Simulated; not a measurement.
Consider a 16-atom cell of (Ga,In)As started in the wurtzite structure, site fractions Ga 0.250, In 0.750, short-range order -0.11 among the nearest mixed sites of the first mixed sublattice (0 is random, a negative value favours unlike neighbours), space group Pmc2_1 at the end, an ordered arrangement that its symmetry holds. Its start:

```xyz
16
Lattice="8.5819 0.0000 0.0000 0.0000 7.4309 0.0000 0.0000 0.0000 7.0679" Properties=species:S:1:pos:R:3 pbc="T T T"
Ga     0.0000     2.5116     0.0315
In     4.2909     2.4462    -0.0068
In     2.0762     6.1867     0.0134
In     6.5056     6.1867     0.0134
In     2.0762     1.2442     3.5473
In     6.5056     1.2442     3.5473
In     4.2909     4.9847     3.5271
Ga     0.0000     4.9193     3.5654
As     0.0000     2.6125     2.5438
As     4.2909     2.4570     2.6560
As     2.0216     6.1368     2.6894
As     6.5603     6.1368     2.6894
As     2.0216     1.2941     6.2234
As     6.5603     1.2941     6.2234
As     4.2909     4.9739     6.1899
As     0.0000     4.8184     6.0778
```

The mixing enthalpy is taken against the end members in the wurtzite type (which need not be the stable form of GaAs and InAs), relaxed in the same cell and mesh.

Method: PBE (plane waves to 420 eV, PAW). No spin–orbit coupling; PBE gaps are too small against experiment. Its k-point mesh 3×4×4, Fermi–Dirac width 0.01 eV.

```
end member  weight  volume per atom (Å³)  PBE gap (eV)
----------  ------  --------------------  ------------
GaAs         0.250                 23.69          0.17
InAs         0.750                 29.61        closed
```

**Question.** Predict the alloy's volume, bond lengths, mixing enthalpy and gap.

**Answer.** 
- volume per atom = 28.00 Å³
- As–In bonds (within 1.22 times the sum of covalent radii) = 2.674 Å on average, from 2.657 to 2.689 (24)
- As–Ga bonds (within 1.22 times the sum of covalent radii) = 2.507 Å on average, from 2.501 to 2.524 (8)
- mixing enthalpy per site of the mixed sublattice = 15 meV
- departure of the mean lattice parameter from Vegard's line = under 0.15 %, inside the noise of the relaxations
- PBE gap over the mesh and listed points off it = closed or nearly so
